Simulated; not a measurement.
The reference is TaN in the rock salt structure (space group Fm-3m, No. 225; a = 4.396 Å).

Method: plane-wave PAW DFT at the r2SCAN level (unnamed code 500 eV), no spin-orbit coupling, earlier PAW set.

For the base:

The lattice parameter a comes out as 4.396 Å and the magnetic state is not spin-polarised.

The change: full substitution Ta → V, then cell and atoms are relaxed.

Tabulated Pauling electronegativity and covalent radius: Ta 1.50, 1.70 Å; V 1.63, 1.53 Å.

**Question.** What does the calculation give for the lattice parameter a after the change?

**Answer.** The lattice parameter a drops by 0.291 Å, from 4.396 Å to 4.105 Å.

**Question.** How does this affect the magnetic state?

**Answer.** The magnetic state changes from not spin-polarised to ferromagnetic.

The magnetic state is the one reached from the starting moments; the real material's order can differ, and small cells can't hold many antiferromagnetic ones. Stability against distortions was not tested. Starting moments died away, wholly or in part, for Ta → V; another magnetic solution may exist. Spin-polarised in the final run: VN; the other runs are not. This is not the structure that TaN has at room temperature and ambient pressure.
